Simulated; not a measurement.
Consider a 32-atom cell of (Ga,La)N started in the wurtzite structure, site fractions Ga 0.875, La 0.125, short-range order -0.05 in the first shell of the mixed sites (0 is random, a negative value favours unlike neighbours), space group Cm at the end. Its relaxed structure:

```xyz
32
Lattice="6.6731 0.0000 0.0000 -3.3366 5.6779 0.0046 0.0000 0.0081 10.8391" Properties=species:S:1:pos:R:3 pbc="T T T"
Ga     0.0492     1.9344    -0.0692
Ga    -0.0324     1.8116     5.5096
Ga    -1.6683     4.7808     0.0029
Ga    -1.6683     4.6189     5.2897
Ga     3.2873     1.9344    -0.0692
Ga     3.3689     1.8116     5.5096
Ga     1.6683     4.7660    -0.0729
La     1.6683     4.3815     5.6125
Ga     1.6683     0.9921     2.6323
Ga     1.6683     0.9741     8.1088
Ga     0.0314     3.7954     2.5598
Ga    -0.0396     3.8489     8.2584
La     5.0048     1.1509     2.8226
Ga     5.0048     1.0317     8.1985
Ga     3.3051     3.7954     2.5598
Ga     3.3761     3.8489     8.2584
N      0.2074     1.9903     1.8489
N      0.0331     1.9762     7.5084
N     -1.6683     4.7583     1.9907
N     -1.6683     4.7479     7.3998
N      3.1291     1.9903     1.8489
N      3.3035     1.9762     7.5084
N      1.6683     4.6615     1.9346
N      1.6683     4.7864     7.9181
N      1.6683     0.9061     4.7339
N      1.6683     0.9692    10.0838
N     -0.2120     3.5459     4.5235
N     -0.0371     3.8457    10.2070
N      5.0048     0.8969     5.1803
N      5.0048     1.0483    10.2193
N      3.5486     3.5459     4.5235
N      3.3737     3.8457    10.2070
```

All values below come from PBE (plane waves to 420 eV, PAW). Scalar-relativistic, without spin–orbit coupling; PBE gaps are too small against experiment. Its k-point mesh 4×4×2, Fermi–Dirac width 0.01 eV.

### Question
Work out the volume per atom and the bond lengths from the relaxed structure above, and predict the alloy's gap.

### Answer
* **volume per atom**: 12.83 Å³
* **Ga–N bonds**: 1.999 Å on average, from 1.903 to 2.114 (56)
* **La–N bonds**: 2.505 Å on average, from 2.235 to 3.279 (10, of which two are long contacts at 3.279 that raise the average; without them each La has four N neighbours)
* **PBE gap over the mesh and listed points off it**: 0.79 eV
